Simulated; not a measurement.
A structure of rock-salt ZrN (1 1 1) on wurtzite AlN (0 0 1) (film strained to the substrate, started from cuts of the bulks and a machine-learned relaxation; slabs Al6N6 and N4Zr4, which can lie off the formulas) off equilibrium:

```xyz
20
Lattice="3.1303 0.0000 0.0308 1.5651 2.7109 0.0128 1.9552 1.1041 26.7711" Properties=species:S:1:pos:R:3 pbc="T T T"
Al     1.5740     0.9445     1.7452
Al     3.1298     1.8167     4.2764
N      1.5702     0.9148     3.6252
N      3.1474     1.8443     1.1185
Al     1.5519     0.9046     6.7675
Al     3.0949     1.8171     9.2830
N      1.5356     0.9124     8.6548
N      3.1226     1.8083     6.1561
Al     1.5050     0.9260    11.7732
Al     3.0315     1.8382    14.2967
N      1.4745     0.9340    13.6772
N      3.0765     1.8281    11.1816
N      2.9546     1.8525    16.1898
N      4.4815     2.7648    18.8431
N      4.4455     0.9583    21.6490
N      2.8466     1.8472    24.4451
Zr     4.4988     0.9509    17.3623
Zr     2.8998     1.8640    20.2342
Zr     4.4252     2.7577    23.0285
Zr     5.9606     3.6442    25.7720
```

Calculation: PBE (plane waves to 420 eV, PAW). No spin–orbit coupling; the runs are not spin-polarised. Its k-point mesh 11×11×1, Fermi–Dirac width 0.05 eV.

Question: What forces act on the atoms (eV/Å, in the order given), and what is the pressure?

Answer: 
```tsv
atom	Fx	Fy	Fz
Al1	-0.060	0.002	-0.285
Al2	0.010	0.023	-0.559
N3	0.004	0.014	0.538
N4	-0.075	-0.026	-0.240
Al5	-0.005	0.025	-0.267
Al6	-0.005	0.009	0.059
N7	-0.004	0.001	0.091
N8	-0.015	0.014	0.363
Al9	-0.023	-0.004	0.226
Al10	-0.030	0.010	0.320
N11	-0.019	-0.010	-0.192
N12	-0.008	-0.003	-0.161
N13	-0.005	0.006	0.646
N14	0.001	-0.020	-0.530
N15	0.030	-0.049	-0.022
N16	0.064	0.046	-0.685
Zr17	0.033	0.000	0.457
Zr18	0.005	-0.018	-0.374
Zr19	0.039	0.042	0.522
Zr20	0.061	-0.061	0.093
```

Pressure: 2.53 GPa.
